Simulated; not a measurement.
Defect: interstitial Na in monoclinic ZrO2 with all lengths changed by -1 %, charge state +1. Method: PBE, PAW (plane waves to 420 eV).

Cell of 96 host sites held at the strained lattice (strain from the relaxed PBE one, atoms relaxed); the Γ point alone; Fermi-Dirac width 0.01 eV, spin-restricted; finite-size errors left in. Static, classical nuclei. The charge state is imposed; whether it is stable for some Fermi level was not computed. Sites that were not tried may lie lower.

Barriers: single points on a 2×2×2 k-point mesh shifted by half a step at the bands' geometries.

A. one Na atom jumps by itself; the atom moves 3.44 Å along (0.00, -0.42, 0.50) of the unit cell; the moving atom starts with neighbours 2 O at 2.05, O at 2.17, 2 O at 2.23; Zr at 2.47 Å and ends with 2 O at 2.05, O at 2.17, 2 O at 2.23; Zr at 2.47 Å; saddle order not checked.
B. one Na atom jumps by itself; the atom moves 1.21 Å along (-0.21, 0.08, -0.11) of the unit cell; the moving atom starts with neighbours 2 O at 2.05, O at 2.17, 2 O at 2.23; Zr at 2.47 Å and ends with 2 O at 2.05, O at 2.17, 2 O at 2.23; Zr at 2.47 Å; saddle order not checked, on a symmetry element.

A band can be held on a symmetry element, so unchecked saddle points there may be too high.

Q: Order them by forward barrier (lowest first) at the level PBE, PAW.

A: B (0.076 eV), A (2.94 eV)
